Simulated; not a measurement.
System: Ti vacancy in rock-salt TiN (neutral cell). The step: one Ti atom jumps into the vacancy from a nearby Ti site; the atom moves 2.85 Å along (0.00, -0.47, -0.47) of the unit cell; the moving atom starts with neighbours 2 N at 2.07, 2 N at 2.12, 2 N at 2.18 Å and ends with 2 N at 2.07, 2 N at 2.12, 2 N at 2.18 Å. A PBE band (plane-wave PAW, a 3×3×3 k-point mesh shifted by half a step, 64 host sites, 47 SCF runs with any check of the saddle's order, static, no finite-size correction) gives a forward barrier of 3.79 eV. The saddle point's order was not checked, and it lies on a symmetry element of the cell, where a band can be held. Forms of the defect that were not tried may lie lower.

Single points at the band's start and saddle point can refine it. Rough cost of one point, in units of the band's mean SCF on the same machine:

```tsv
Level	Cost of one point
PBE, a 4×4×4 k-point mesh shifted by half a step	about 2
r2SCAN at 500 eV, a 3×3×3 k-point mesh shifted by half a step	under 2
```

### Question
Which of these move the barrier by more than 0.1 eV, and how far does each move it?

### Answer
Not one does. PBE, a 4×4×4 k-point mesh shifted by half a step: -0.06 eV; r2SCAN at 500 eV, a 3×3×3 k-point mesh shifted by half a step: +0.01 eV. Each functional is compared with PBE at the same k-points.

The program is an electronic-structure code.
